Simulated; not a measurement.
## A computed series for GeS: response to strain

Consider GeS in the GeS type structure (space group Pnma, No. 62; a = 10.661 Å, b = 3.681 Å, c = 4.356 Å; layered, stacked along the Cartesian x axis). Axes: x, y, z lie along a, b, c of the conventional cell.

Strains are applied to the cell and any free atomic positions relax; under biaxial strain the out-of-plane vector relaxes too.

Computed with PBE-D3(BJ) (plane waves to 420 eV, PAW, no spin-orbit coupling).

```json
[
 {"case": "base", "band gap": "1.24 eV", "volume per atom": "21.37 Å³", "gap character": "indirect, Γ–Z (67 % along) → Γ"},
 {"case": "biaxial strain +1.25 %, plane normal [001], relaxed out of plane", "band gap": "1.14 eV", "volume per atom": "21.52 Å³", "gap character": "indirect, Γ–Z (67 % along) → Γ"},
 {"case": "uniaxial strain ε_xx = +0.29 %", "band gap": "?", "volume per atom": "21.43 Å³", "gap character": "indirect, Γ–Z (67 % along) → Γ"},
 {"case": "tensor shear ε_xy = −3.44 %", "band gap": "1.25 eV", "volume per atom": "21.34 Å³", "gap character": "direct at Γ"}
]
```

Task: Some entries are withheld; estimate them.

Result: 
- uniaxial strain ε_xx = +0.29 %, band gap: 1.22 eV

Stability against distortions was not tested. The D3 term's C6 switches between coordination references near this geometry, which can add small steps to energies. k-point labels follow each cell's own Brillouin zone.

The program is an electronic-structure code.
